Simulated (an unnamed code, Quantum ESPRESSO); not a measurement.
A Quantum ESPRESSO input for a self-consistent single point of ScSi2Cu2 (I4/mmm, 5 atoms in the cell) (DFT, LDA (PZ), plane waves, GBRV 1.5 ultrasoft (LDA) pseudopotentials):

```fortran
&CONTROL
    calculation = 'scf'
    prefix = 'sc(cusi)2'
    outdir = './tmp'
    pseudo_dir = './'
    verbosity = 'high'
    tprnfor = .true.
    tstress = .true.
/
&SYSTEM
    ibrav = 0
    nat = 5
    ntyp = 3
    ecutwfc = 50
    ecutrho = 400
    occupations = 'smearing'
    smearing = 'fermi-dirac'
    degauss = 0.0099958
/
&ELECTRONS
    conv_thr = 1.0d-10
    mixing_beta = 0.7
/
ATOMIC_SPECIES
Sc    44.9559  sc_lda_v1.uspp.F.UPF
Si    28.0850  si_lda_v1.uspp.F.UPF
Cu    63.5460  cu_lda_v1.2.uspp.F.UPF
ATOMIC_POSITIONS {crystal}
Sc    0.00000000    0.00000000    0.00000000
Si    0.61353000    0.61353000    0.00000000
Si    0.38647000    0.38647000    0.00000000
Cu    0.25000000    0.75000000    0.50000000
Cu    0.75000000    0.25000000    0.50000000
K_POINTS {automatic}
9 9 9  0 0 0
CELL_PARAMETERS {angstrom}
  -1.86478400     1.86478400     4.91352600
   1.86478400    -1.86478400     4.91352600
   1.86478400     1.86478400    -4.91352600
```

Q: Give the unnamed-code input for the same structure, mesh, smearing and functional.

A: One input that does it (others would too):

Unnamed-code input:
```yaml
# Sc(CuSi)2
crystal:
  lattice:
    - [-1.86478400, 1.86478400, 4.91352600]
    - [1.86478400, -1.86478400, 4.91352600]
    - [1.86478400, 1.86478400, -4.91352600]
  atoms:
    - { symbol: Sc, position: [0.00000000, 0.00000000, 0.00000000] }
    - { symbol: Si, position: [0.61353000, 0.61353000, 0.00000000] }
    - { symbol: Si, position: [0.38647000, 0.38647000, 0.00000000] }
    - { symbol: Cu, position: [0.25000000, 0.75000000, 0.50000000] }
    - { symbol: Cu, position: [0.75000000, 0.25000000, 0.50000000] }
basis:
  ecutwfc: 30.9 Ry
kpoints:
  mp_grid: { grid: [9, 9, 9] }
hamiltonian:
  xc: lda
  pseudopotentials: { paw: { folder: ./paw }, kind: paw }
scf:
  occupations: { method: fermi_dirac, width: 0.01 Ry }
output:
  forces: true
  eigenvalues: true
  stress: true
```

Basis, cutoffs, solver keys and any potentials are the target program's own. This input uses DFT, LDA (PW92), plane waves, PAW files made with PBE. LDA parametrisations can differ slightly between programs. The width in Ry is rounded to four decimals.

The starting cell comes from a database of computed structures (which also holds hypothetical and non-ambient phases and stackings), without a prior relaxation at this level. Its lattice was rescaled by a random factor within 2.5 % of one. For this run, on top of that: lattice scaled by 0.98.
